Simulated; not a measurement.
**Al: response to strain**

Consider Al in the fcc (Cu type) structure (space group Fm-3m, No. 225; a = 4.041 Å; relaxed with 0.1 eV smearing). Axes: x, y, z lie along the cube axes.

Strains are applied to the cell and any free atomic positions relax.

Calculations: DFT with PBE, PAW potentials and a 420 eV plane-wave cutoff, without spin-orbit coupling.

Candidates:
(a) tensor shear ε_xy = +2.00 %
(b) tensor shear ε_xy = +1.43 %
(c) tensor shear ε_xy = +0.57 %

Notes on the quantities. energy relative to the base: free energy F.

### Question
Order them by energy relative to the base, highest first.

### Answer
(a) tensor shear ε_xy = +2.00 % (+2.5 meV/atom), (b) tensor shear ε_xy = +1.43 % (+1.2 meV/atom), (c) tensor shear ε_xy = +0.57 % (+0.2 meV/atom)

Whether these cells are dynamically stable was not tested.
